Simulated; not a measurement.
**CdTe under a change: Te on a Cd site (antisite)**

Take a 16-atom supercell of CdTe in the zinc blende structure (space group F-43m, No. 216; a = 6.618 Å) at its relaxed geometry as the base.

Modification: one Cd atom is replaced by Te, atoms relaxed at fixed cell, starting from a slightly rattled geometry.

Method: plane-wave PAW DFT at the PBE level (unnamed code 420 eV), scalar-relativistic without spin-orbit coupling. Settings: 3×3×3 k-points, 0.01 eV Fermi–Dirac smearing.

| quantity | base | changed | shift |
|---|---|---|---|
| pressure | 0.0 GPa | 0.7 GPa | +0.65 GPa |
| shift of the substituted atom off its lattice site | – | about 1 Å | – |

Final structure:

```xyz
16
Lattice="0.0000 6.6180 6.6180 6.6180 0.0000 6.6180 6.6180 6.6180 0.0000" Properties=species:S:1:pos:R:3 pbc="T T T"
Te     5.0668     4.8181     5.0643
Te     8.4281     8.1801     5.0671
Te     8.3105     4.9290     8.3182
Te    11.4669     8.3930     8.4960
Te     5.0670     8.1826     8.4295
Te     8.1090    11.7641     8.1013
Te     8.4768     8.3891    11.4762
Te    11.4668    11.3684    11.4726
Te    -0.6098     0.6087    -0.5979
Cd     3.4164     3.2036     0.2292
Cd     3.2212    -0.1708     3.2208
Cd     6.8049     3.4147     3.2144
Cd     0.2215     3.2037     3.4254
Cd     3.4166     6.4005     3.4250
Cd     3.2208     3.4086     6.7996
Cd     6.6195     6.6256     6.6215
```

In so small a cell the defect repeats every few ångströms: this is an ordered compound, not a dilute defect. The mesh was chosen for an insulator and is coarse for the gapless case. Seeded moments were not kept for Te on a Cd site (antisite). The defect cell is spin-polarised and ends with 0.0 μB.
